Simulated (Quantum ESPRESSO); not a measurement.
Output of a Quantum ESPRESSO run (abridged):

```
     G-vector sticks info
     --------------------
     sticks:   dense  smooth     PW     G-vecs:    dense   smooth      PW
     Sum        2201    1101    333                77689    27453    4481

     bravais-lattice index     =            5
     lattice parameter (alat)  =       9.2968  a.u.
     unit-cell volume          =     803.3687 (a.u.)^3
     number of atoms/cell      =            8
     number of atomic types    =            3
     number of electrons       =        77.00
     number of Kohn-Sham states=           47
     kinetic-energy cutoff     =      40.0000  Ry
     charge density cutoff     =     320.0000  Ry
     scf convergence threshold =      1.0E-10
     mixing beta               =       0.7000
     number of iterations used =            8  plain     mixing
     Exchange-correlation= SLA  PW   PSX  PSC
                           (   1   4  10   8   0   0   0)

     crystal axes: (cart. coord. in units of alat)
               a(1) = (   0.711101  -0.410555   0.570771 )
               a(2) = (   0.000000   0.821109   0.570771 )
               a(3) = (  -0.711101  -0.410555   0.570771 )

     reciprocal axes: (cart. coord. in units 2 pi/alat)
               b(1) = (  0.703135 -0.405955  0.584005 )
               b(2) = (  0.000000  0.811910  0.584005 )
               b(3) = ( -0.703135 -0.405955  0.584005 )

     ./al_pbesol_v1.uspp.F.UPF
     Pseudo is Ultrasoft + core correction, Zval =  3.0
     Using radial grid of  893 points,  3 beta functions with:
     Q(r) pseudized with  8 coefficients,  rinner =    0.900   0.900   0.900
                                                       0.900   0.900

     ./si_pbesol_v1.uspp.F.UPF
     Pseudo is Ultrasoft + core correction, Zval =  4.0
     Using radial grid of  899 points,  6 beta functions with:
     Q(r) pseudized with  8 coefficients,  rinner =    0.900   0.900   0.900
                                                       0.900   0.900

     ./pd_pbesol_v1.4.uspp.F.UPF
     Pseudo is Ultrasoft + core correction, Zval = 16.0
     Using radial grid of  887 points,  6 beta functions with:
     Q(r) pseudized with  8 coefficients,  rinner =    1.130   1.130   1.130
                                                       1.130   1.130

     atomic species   valence    mass     pseudopotential
     Al                3.00    26.98150     Al( 1.00)
     Si                4.00    28.08500     Si( 1.00)
     Pd               16.00   106.42000     Pd( 1.00)

      3 Sym. Ops. (no inversion) found

   Cartesian axes

     site n.     atom                  positions (alat units)
         1        Al     tau(   1) = (   0.3494210   0.0500548   1.0563603  )
         2        Al     tau(   2) = (  -0.2180593   0.2775801   1.0563603  )
         3        Al     tau(   3) = (  -0.1313618  -0.3276349   1.0563603  )
         4        Si     tau(   4) = (   0.0000000   0.0000000   0.2664188  )
         5        Pd     tau(   5) = (   0.0000000   0.0000000   1.4677779  )
         6        Pd     tau(   6) = (  -0.3515472  -0.0429974   0.6486585  )
         7        Pd     tau(   7) = (   0.2130104  -0.2829501   0.6486585  )
         8        Pd     tau(   8) = (   0.1385368   0.3259475   0.6486585  )

     number of k points=    14  Methfessel-Paxton smearing, width (Ry)=  0.0147
                       cart. coord. in units 2pi/alat
        k(    1) = (   0.0000000   0.0000000   0.0000000), wk =   0.0312500
        k(    2) = (  -0.1757836  -0.1014887   0.1460013), wk =   0.1875000
        k(    3) = (   0.3515673   0.2029775  -0.2920026), wk =   0.0937500
   [... 11 lines left out ...]

     Dense  grid:    77689 G-vectors     FFT dimensions: (  54,  54,  54)

     Smooth grid:    27453 G-vectors     FFT dimensions: (  40,  40,  40)

     Initial potential from superposition of free atoms

     starting charge      74.9923, renormalised to      77.0000

     negative rho (up, down):  2.990E-01 0.000E+00

     Self-consistent Calculation

     iteration #  1     ecut=    40.00 Ry     beta= 0.70
     Davidson diagonalization with overlap
     ethr =  1.00E-02,  avg # of iterations =  3.1

     negative rho (up, down):  2.941E-01 0.000E+00

     total energy              =    -816.76316988 Ry
     estimated scf accuracy    <      12.66478782 Ry

     iteration #  2     ecut=    40.00 Ry     beta= 0.70
     Davidson diagonalization with overlap
     ethr =  1.00E-02,  avg # of iterations =  2.0

     negative rho (up, down):  3.051E-01 0.000E+00

     total energy              =    -822.01098785 Ry
     estimated scf accuracy    <      24.29178401 Ry

     iteration #  3     ecut=    40.00 Ry     beta= 0.70
     Davidson diagonalization with overlap
     ethr =  1.00E-02,  avg # of iterations =  2.0

     negative rho (up, down):  3.066E-01 0.000E+00

     total energy              =    -824.51239708 Ry
     estimated scf accuracy    <       1.16648016 Ry

   [... 9 blocks of this kind left out ...]

     iteration # 13     ecut=    40.00 Ry     beta= 0.70
     Davidson diagonalization with overlap
     ethr =  7.11E-12,  avg # of iterations =  2.3

     negative rho (up, down):  3.082E-01 0.000E+00

     total energy              =    -824.60650868 Ry
     estimated scf accuracy    <          6.6E-10 Ry

     iteration # 14     ecut=    40.00 Ry     beta= 0.70
     Davidson diagonalization with overlap
     ethr =  8.55E-13,  avg # of iterations =  2.0

     negative rho (up, down):  3.082E-01 0.000E+00

     End of self-consistent calculation

          k = 0.0000 0.0000 0.0000 (  3413 PWs)   bands (ev):

   -36.7004 -36.6751 -36.6751 -36.6352 -36.6260 -36.6145 -36.6145 -36.5772
   -36.5772 -36.5581 -36.5407 -36.5407   3.3844   6.7337   7.8227   7.8227
     9.0885   9.1406   9.1406   9.5616   9.6224   9.6224   9.7484  10.1894
    10.1894  10.2175  10.3973  10.3973  11.0217  11.0527  11.0527  11.7813
    11.7813  12.2819  12.3849  12.3849  13.1608  13.4726  13.4726  16.5141
    16.8987  16.8987  17.7672  17.9370  17.9370  18.4346  18.4346

          k =-0.1758-0.1015 0.1460 (  3453 PWs)   bands (ev):

   -36.7010 -36.6808 -36.6653 -36.6406 -36.6292 -36.6210 -36.6035 -36.5765
   -36.5748 -36.5590 -36.5431 -36.5402   3.7441   6.3378   7.5642   8.1040
     8.6891   9.0115   9.3553   9.4729   9.5800   9.8716   9.8945   9.9799
    10.1098  10.2164  10.4139  10.7045  10.9090  11.0724  11.3760  11.5773
    11.6558  11.8213  12.2816  12.3365  13.1671  13.3554  15.0265  15.5799
    16.0294  16.3506  16.7652  17.9554  18.3549  18.6123  19.0131

   [... 12 blocks of this kind left out ...]

     the Fermi energy is    14.5123 ev

!    total energy              =    -824.60650868 Ry
     estimated scf accuracy    <          1.0E-12 Ry
     smearing contrib. (-TS)   =      -0.00008179 Ry
     internal energy E=F+TS    =    -824.60642689 Ry

     The total energy is F=E-TS. E is the sum of the following terms:
     one-electron contribution =    -332.92483998 Ry
     hartree contribution      =     217.94407274 Ry
     xc contribution           =    -141.83024279 Ry
     ewald contribution        =    -567.79541687 Ry

     convergence has been achieved in  14 iterations

     negative rho (up, down):  3.082E-01 0.000E+00

     Forces acting on atoms (cartesian axes, Ry/au):

     atom    1 type  1   force =     0.00135741    0.00225574   -0.00055012
     atom    2 type  1   force =    -0.00263223    0.00004768   -0.00055012
     atom    3 type  1   force =     0.00127482   -0.00230342   -0.00055012
     atom    4 type  2   force =     0.00000000   -0.00000000    0.00306623
     atom    5 type  3   force =     0.00000000    0.00000000    0.00314673
     atom    6 type  3   force =     0.00144149    0.00217146   -0.00152087
     atom    7 type  3   force =    -0.00260128    0.00016264   -0.00152087
     atom    8 type  3   force =     0.00115979   -0.00233410   -0.00152087

     Total force =     0.008266     Total SCF correction =     0.000004

     negative rho (up, down):  3.082E-01 0.000E+00
          total   stress  (Ry/bohr**3)                   (kbar)     P=      -81.41
  -0.00053995   0.00000000   0.00000000          -79.43        0.00        0.00
  -0.00000000  -0.00053995  -0.00000000           -0.00      -79.43       -0.00
   0.00000000  -0.00000000  -0.00058034            0.00       -0.00      -85.37

   JOB DONE.
```

Question: Reconstruct the input of this run.

Answer: Other spellings and defaults could give the same log, and not every line can be read from it. The input that was run (DFT, PBEsol, plane waves, GBRV 1.5 ultrasoft (PBESOL) pseudopotentials):

```fortran
&control
  calculation = 'scf'
  prefix = 'run'
  outdir = './tmp'
  pseudo_dir = './'
  tprnfor = .true.
  tstress = .true.
/
&system
  ibrav = 5
  A = 4.9196498826
  cosAB = -0.011330518451
  nat = 8
  ntyp = 3
  ecutwfc = 40
  ecutrho = 320
  occupations = 'smearing'
  smearing = 'mp'
  degauss = 0.0147
/
&electrons
  conv_thr = 1.0d-10
/
ATOMIC_SPECIES
Al    26.9815  al_pbesol_v1.uspp.F.UPF
Si    28.0850  si_pbesol_v1.uspp.F.UPF
Pd   106.4200  pd_pbesol_v1.4.uspp.F.UPF
ATOMIC_POSITIONS angstrom
Al    1.7190291097    0.2462521787    5.1969229754
Al   -1.0727751973    1.3655967894    5.1969229754
Al   -0.6462539123   -1.6118489682    5.1969229754
Si    0.0000000000    0.0000000000    1.3106873594
Pd    0.0000000000    0.0000000000    7.2209531306
Pd   -1.7294892363   -0.2115320758    3.1911728612
Pd    1.0479367695   -1.3920155763    3.1911728612
Pd    0.6815524668    1.6035476521    3.1911728612
K_POINTS automatic
4 4 4  0 0 0
```

The starting cell comes from a database of computed structures (which also holds hypothetical and non-ambient phases and stackings), without a prior relaxation at this level. Its lattice was rescaled by a random factor within 2.5 % of one. Spin polarisation is off. With a pressure of about -8 GPa the cell is away from its equilibrium volume at this level.
